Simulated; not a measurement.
Ge2Sb2Te5, Petrov stacking (space group P-3m1, No. 164)

```cif
data_Ge2Sb2Te5
_chemical_formula_sum 'Te5 Sb2 Ge2'
_space_group_name_H-M_alt 'P 1'
_space_group_IT_number 1
_cell_length_a 4.14219
_cell_length_b 4.14219
_cell_length_c 16.68373
_cell_angle_alpha 90.000
_cell_angle_beta 90.000
_cell_angle_gamma 120.000
loop_
_space_group_symop_operation_xyz
  'x, y, z'
loop_
_atom_site_label
_atom_site_type_symbol
_atom_site_fract_x
_atom_site_fract_y
_atom_site_fract_z
_atom_site_occupancy
Te1 Te 0.00000 0.00000 0.00000 1
Sb1 Sb 0.33333 0.66667 0.11821 1
Sb2 Sb 0.66667 0.33333 0.88179 1
Te2 Te 0.66667 0.33333 0.22370 1
Te3 Te 0.33333 0.66667 0.77630 1
Ge1 Ge 0.00000 0.00000 0.33958 1
Ge2 Ge 0.00000 0.00000 0.66042 1
Te4 Te 0.33333 0.66667 0.42472 1
Te5 Te 0.66667 0.33333 0.57528 1
```

Method: plane-wave PAW DFT at the PBEsol-D3(BJ) level (unnamed code 420 eV), no SOC. k-mesh 13×13×3 (Γ-centred); smearing 0.05 eV (Fermi–Dirac).

| Item | Result |
|---|---|
| Volume per atom | 27.54 Å³ |
| Density | 6.88 g/cm³ |
| Band gap | zero |
| Total energy | -6203.923 eV/atom (σ→0; compares only within this code and set-up) |

Spin-orbit coupling, missing from the scalar runs, can matter with Sb and Te. No phonon test of stability was made. The final runs are not spin-polarised. The D3 term's C6 switches between coordination references near this geometry, which can add small steps to energies. In the Petrov stacking Ge sits next to the Te–Te gap between the layers; the Kooi–De Hosson stacking, with Ge and Sb swapped, has the same space group and is generally found lower in energy by DFT. The zero gap here is that of the Petrov stacking, and can also be the functional's error rather than a property of the material.
